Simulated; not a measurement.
**Unnamed-code run on BaSnO3 (P1, 5 atoms in the cell): self-consistent single point**

Computed with PBE (plane waves, PAW; the unnamed code).

Input:

Unnamed-code input:
```yaml
# BaSnO3
crystal:
  lattice:
    - [4.143470, 0.000000, 0.000000]
    - [0.000000, 4.143470, 0.000000]
    - [0.000000, 0.000000, 4.143470]
  atoms:
    - { symbol: Ba, position_ang: [2.016772, 2.058190, 2.108819] }
    - { symbol: Sn, position_ang: [-0.000717, -0.002552, -0.029647] }
    - { symbol: O, position_ang: [0.007164, 2.067940, 0.010081] }
    - { symbol: O, position_ang: [2.146860, -0.003853, -0.037797] }
    - { symbol: O, position_ang: [-0.026609, 0.023746, 2.092009] }
kpoints:
  mp_grid:
    grid: [7, 7, 7]
hamiltonian:
  xc: pbe
  pseudopotentials:
    kind: paw
scf:
  occupations:
    method: gaussian
    width: 0.05
output:
  forces: true
  eigenvalues: true
  stress: true
```

Output (repeated stretches shortened):

```
WARN basis.ecutwfc = 420 eV, the default
WARN dft: RAYON_NUM_THREADS=1 ignored (pool sized by the plan → 1); use --threads N
Pseudopotentials: kind: paw
Pseudopotential: Ba, paw, valence charge 10
Pseudopotential: Sn, paw, valence charge 14
Pseudopotential: O, paw, valence charge 6
Crystal: 5 atoms, lattice volume = 71.137 Å³
Basis set: ecut = 420 eV, 1357 PW (Γ), exchange–correlation on 60×60×60 points (8 copies of the dense FFT grid, shifted against one another)
Bands: 26, of which v1, the nominal top of the filled ones, is band 21 counted from 1 (20 counted from 0)
Symmetry: 1 space group operations
Space group: P1 (ITA 1), of the structure as read, at distance tolerance 4.1e-5 Å
k-points: 172 of 343 (time reversal used)
Initial density: superposition of atomic densities (neutral atoms: chi_scale 0, normalization atom), corrected by the library's trained network
Initial wavefunctions: pseudopotential atomic-orbital guess
Eigensolver: davidson
Functional: x = pbe(κ = 0.804, μ = 0.2195149727645171), c = pbe(β = 0.06672455060314922)
SCF iter   1: F=—  HF=-13679.366963 eV  |F-HF|=—  |Δ(HF+E_count)|=         —  Δρ=8.99e-4  dr2=2.23e-4  ethr=1.77e-3  ⟨swp⟩=9.6  Hψ=26679  notcnv=0
all-band conjugate gradients solve this SCF's bands
preconditioner: auto → Resta (q_TF=auto, 2.499 Å⁻¹)
SCF iter   2: F=—  HF=-13679.367471 eV  |F-HF|=—  |Δ(HF+E_count)|=   5.09e-4  Δρ=6.71e-4  dr2=3.41e-4  ethr=5.32e-7  ⟨swp⟩=3.0  Hψ=10484  notcnv=0  defer=1
SCF iter   3: F=—  HF=-13679.367508 eV  |F-HF|=—  |Δ(HF+E_count)|=   3.70e-5  Δρ=2.97e-4  dr2=6.25e-5  ethr=5.32e-7  ⟨swp⟩=2.0  Hψ=5816  notcnv=0  defer=1
SCF iter   4: F=—  HF=-13679.367495 eV  |F-HF|=—  |Δ(HF+E_count)|=   1.28e-5  Δρ=1.50e-4  dr2=2.16e-5  ethr=1.49e-7  ⟨swp⟩=2.9  Hψ=6830  notcnv=0  defer=1
SCF iter   5: F=—  HF=-13679.367500 eV  |F-HF|=—  |Δ(HF+E_count)|=   5.10e-6  Δρ=4.09e-5  dr2=1.45e-6  ethr=5.14e-8  ⟨swp⟩=2.1  Hψ=6198  notcnv=0  defer=1
SCF iter   6: F=—  HF=-13679.367500 eV  |F-HF|=—  |Δ(HF+E_count)|=   2.80e-7  Δρ=2.31e-5  dr2=3.21e-7  ethr=3.46e-9  ⟨swp⟩=2.1  Hψ=5999  notcnv=0  defer=1
SCF iter   7: F=—  HF=-13679.367500 eV  |F-HF|=—  |Δ(HF+E_count)|=   4.16e-8  Δρ=1.21e-5  dr2=1.19e-7  ethr=2.38e-10  ⟨swp⟩=9.9  Hψ=24153  notcnv=0
SCF iter   8: F=-13679.367500 eV  HF=-13679.367500 eV  |F-HF|=5.40e-9  |Δ(HF+E_count)|=   2.81e-8  Δρ=2.89e-6  dr2=7.03e-9  ethr=2.38e-10  ⟨swp⟩=5.0  Hψ=14988  notcnv=0
SCF 1 converged in 8 iterations: F = -13679.367500 eV  dr2 = 7.03e-9
SCF converged after 8 iterations
Free energy (F): -13679.367500 eV
Harris-Foulkes:  -13679.367500 eV  (|F-HF|=5.40e-9)
Internal energy: -13679.367500 eV  (E = F + TS)
E sigma→0 (E₀):  -13679.367500 eV
Fermi energy:    10.356539 eV
--- Per-component energies (eV) ---
  E_band       = -28.256088
  E_kinetic    = 887.638560
  E_local      = -2089.904637  (includes V_loc(G=0)·N_el)
  E_nonlocal   = 172.116985
  E_hartree    = 1016.931664
  E_xc         = -771.990233
  E_vxc        = -515.334358  (∫ρ·V_xc dr)
  E_paw        = -9848.429841  (= ΣΔE_a)
  E_vpaw       = -516.646857  (= ΣTr[D̂ρ^β])
  E_aug_tail   = 0.007410  (compensation charges beyond the density's cutoff)
  E_ewald      = -3045.737407
  E_smearing   = -0.000000  (= −TS)
  E_closure    = 0.000000  (closes the sum)
  Σ components = -13679.367500   (vs F -13679.367500, Δ=0.00e0)
--- Forces (eV/Å), atoms counted from 1 ---
  atom   1  Ba     0.28988737     0.04891027    -0.24007347
  atom   2  Sn     0.85851712    -0.04899071     0.88750600
  atom   3  O      0.18555998     0.08319050     0.03946224
  atom   4  O     -1.60172137    -0.01009942     0.15397107
  atom   5  O      0.26776137    -0.07300828    -0.84086895
  max |Σ_I F_I| component: 4.47e-6 eV/Å
--- Stress (GPa, compression-positive) ---
        4.820922       0.051904      -0.212753
        0.051904       3.587761      -0.055055
       -0.212753      -0.055055       4.231013
  P = ⅓ Tr σ = 4.2132 GPa (42.132 kbar)
  The stress holds the Pulay correction. Without it, at fixed plane waves, as pw.x and ABINIT print it: P = 3.6180 GPa
--- Band table (eV; the first three rows and the last of 172) ---
  k-point 0: bands = ["-14.9086", "-10.6646", "-10.6399", "-9.8761", "-9.8755", "-9.8745", "-7.6406", "-4.8365", "-4.8193", "-0.1358", "-0.1337", "-0.1223", "5.5155", "5.5241", "5.5389", "8.9378", "8.9484", "8.9536", "9.4530", "9.4923", "9.5066", [...]
  k-point 1: bands = ["-14.8947", "-10.6559", "-10.5970", "-9.8794", "-9.8778", "-9.8754", "-7.6087", "-5.0800", "-4.8233", "-0.0998", "-0.0937", "-0.0529", "5.4196", "5.5052", "5.5656", "8.7863", "8.8915", "8.9030", "8.9881", "9.4143", "9.4292", [...]
  k-point 2: bands = ["-14.8631", "-10.6527", "-10.4819", "-9.8869", "-9.8852", "-9.8751", "-7.4781", "-5.6795", "-4.8140", "-0.0160", "-0.0124", "0.0828", "5.3238", "5.4477", "5.5500", "8.2977", "8.5316", "8.8113", "8.8234", "9.2520", "9.2637", [...]
  k-point 171: bands = ["-14.8172", "-10.5579", "-10.3521", "-9.8958", "-9.8926", "-9.8802", "-7.1759", "-6.2906", "-5.1481", "-0.0579", "0.0162", "0.1334", "3.7346", "6.0168", "7.0187", "7.6933", "8.2872", "8.6889", "9.0477", "9.1580", "9.2969", [...]
```

The run converged in 8 iterations.

The starting cell comes from a database of computed structures (which also holds hypothetical and non-ambient phases and stackings), without a prior relaxation at this level. Its atoms were displaced at random from the sites of space group no. 221. With a pressure of about 4 GPa the cell is away from its equilibrium volume at this level. Forces in this geometry exceed 1 eV/Å. The unnamed code's pressure includes its estimate of the finite-basis (Pulay) stress. Without the estimate this run gives 3.62 GPa.
